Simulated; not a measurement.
InAs, thickness series

The reference is InAs in the zinc blende structure (space group F-43m, No. 216; a = 6.187 Å). Axes: x, y, z lie along the cube axes.

Free-standing slabs (2 atom(s) a layer) normal to [110] with 15 Å of vacuum; in-plane cell held at bulk.

The values are results of PBE (plane waves to 420 eV, PAW, without spin-orbit coupling), earlier PAW set, not measurements.

Before the change:

```
Property  Value
--------  -----
Band gap   zero
```

Q: The aim is a band gap between 0.76 eV and 0.83 eV. Which of these changes reaches it?
A) 1 layer
B) 7 layers
C) 2 layers
D) 4 layers
E) 6 layers

A: D, 4 layers. It gives 0.79 eV; 2 layers gives 1.50 eV; 7 layers gives 0.39 eV; 6 layers gives 0.50 eV; 1 layer gives zero. Changes not listed may reach it too

No phonon test of stability was made. All final runs are without spin polarisation. The zero or small gap of InAs can change with the level of theory.

The program is a code for electronic structure.
